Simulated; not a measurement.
Starting structure for CO on the 1x1 (0001) surface of hcp Ru, one in a 2x2 cell, started at the site 'hollow Ru-Ru-Ru over Ru at depth 2.1 Å'.

```
CELL_PARAMETERS angstrom
      5.44280     0.00000     0.00000
     -2.72140     4.71360     0.00000
      0.00000     0.00000    25.50000
ATOMIC_POSITIONS crystal
  Ru 0.33333 0.16667 0.37633
  Ru 0.33333 0.66667 0.37633
  Ru 0.83333 0.16667 0.37633
  Ru 0.83333 0.66667 0.37633
  Ru 0.16667 0.33333 0.45766
  Ru 0.16667 0.83333 0.45766
  Ru 0.66667 0.33333 0.45766
  Ru 0.66667 0.83333 0.45766
  Ru 0.33333 0.16667 0.54234
  Ru 0.33333 0.66667 0.54234
  Ru 0.83333 0.16667 0.54234
  Ru 0.83333 0.66667 0.54234
  Ru 0.16667 0.33333 0.62367
  Ru 0.16667 0.83333 0.62367
  Ru 0.66667 0.33333 0.62367
  Ru 0.66667 0.83333 0.62367
  C  0.33333 0.16667 0.71308
  O  0.33333 0.16667 0.75818
```

Method: PBE (plane waves to 420 eV, PAW).

Slab: 18 atoms, 6.3 Å thick at the start under the adsorbate (thin: gaps and levels are the slab's own); k 6x6x1, smearing 0.1 eV, dipole-corrected; 8 atoms held, the rest relaxed; symmetry of the start imposed; no spin, no spin-orbit, no U, no dispersion correction. Held atoms (counted from 1): 1, 2, 3, 4, 5, 6, 7, 8.

Q: Which atoms move most when this structure relaxes, how far, and what energy is gained?

A: the energy falls by 1.45 eV. At the end it is bonded to 3 Ru. In PBE it is, or lies within 0.03 eV of, the lowest of the starts that converged. Moves over a fifth of the largest (Å, atoms counted from 1):

```tsv
atom	Δx	Δy	Δz
C17	0.00	0.00	-0.84
O18	0.00	0.00	-0.80
```

Path of the relaxation:

```json
[
 {"step": "1", "E − E_final (eV)": "1.448", "largest force component (eV/Å)": "1.180"},
 {"step": "2", "E − E_final (eV)": "1.015", "largest force component (eV/Å)": "2.314"},
 {"step": "3", "E − E_final (eV)": "0.566", "largest force component (eV/Å)": "2.505"},
 {"step": "4", "E − E_final (eV)": "0.214", "largest force component (eV/Å)": "2.167"},
 {"step": "5", "E − E_final (eV)": "0.031", "largest force component (eV/Å)": "0.312"},
 {"step": "7", "E − E_final (eV)": "0.002", "largest force component (eV/Å)": "0.409"},
 {"step": "8", "E − E_final (eV)": "0.000", "largest force component (eV/Å)": "0.024"},
 {"step": "9", "E − E_final (eV)": "0.000", "largest force component (eV/Å)": "0.023"}
]
```
